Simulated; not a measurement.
Na, alloy series

Take Na in the bcc (W type) structure (space group Im-3m, No. 229; a = 4.197 Å) as the base.

The other end (x = 1) is K in the bcc (W type) structure (space group Im-3m, No. 229): 73.74 Å³/atom, gap zero.

K replaces a fraction x of Na; each row is one arrangement (x, atoms in the cell, starting space group or random), fully relaxed.

Level of theory: PBE (PAW; 420 eV plane waves; without spin-orbit coupling).

Candidates:
(a) x(K) = 0.667, 3 atoms, I4/mmm
(b) x(K) = 0.667, 3 atoms, P-3m1
(c) x(K) = 0.75, 4 atoms, Immm

For the base:

| Quantity | Value |
|---|---|
| Volume per atom | 36.95 Å³ |

**Question.** Order them by volume per atom, highest first.

**Answer.** (c) x(K) = 0.75, 4 atoms, Immm (63.44 Å³), (a) x(K) = 0.667, 3 atoms, I4/mmm (60.51 Å³), (b) x(K) = 0.667, 3 atoms, P-3m1 (60.23 Å³)

These are small ordered cells, not random alloys; other orderings at the same x differ. Stability against distortions was not tested.
